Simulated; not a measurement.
Base system: Li2O2 (space group P6_3/mmc, No. 194; a = 3.123 Å, c = 7.565 Å; with O–O pairs, as in a peroxide).

Levels (PAW): PBEsol (420 eV, spin-orbit coupling left out); r2SCAN (500 eV, scalar-relativistic without spin-orbit coupling); HSE06 (420 eV, without spin-orbit coupling).

At the geometry relaxed with PBEsol, these levels gave the following band gaps, in ascending order: (a) 2.20 eV, (b) 2.90 eV, (c) 4.51 eV.

Match each gap to its level.

(a) PBEsol; (b) r2SCAN; (c) HSE06.

Single points use the geometry relaxed with PBEsol. HSE06 was sampled on its mesh, a few special points and the semilocal edge points, so its gap is an upper bound. Stability against distortions was not tested.
